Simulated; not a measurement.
The reference is GaN in the wurtzite structure (space group P6_3mc, No. 186; a = 3.218 Å, c = 5.243 Å). Axes: x lies along a and z along c of the hexagonal cell.

Method: PBE (plane waves to 420 eV, PAW, no spin-orbit coupling).

Before the change:

Electron mass: 0.14 mₑ along c, 0.16 mₑ across (at Γ)
Band gap: 1.71 eV

It is then changed as follows: a pure shear with ε_xz = ε_zx = 0.0133, atoms relaxed at fixed cell.

Question: What does the calculation give for the electron mass, energy relative to the base and band gap after the change?

Answer: The electron mass becomes 0.14 mₑ along z, 0.16 mₑ across (at Γ) (base: 0.14 mₑ along c, 0.16 mₑ across (at Γ)); the energy rises by 2.3 meV/atom; the band gap drops by 0.06 eV to 1.65 eV.

The cells carry an imposed strain or load. Masses are band curvatures over ±0.01 Å⁻¹ around the edge. Whether these cells are dynamically stable was not tested.

The program is an electronic-structure code.
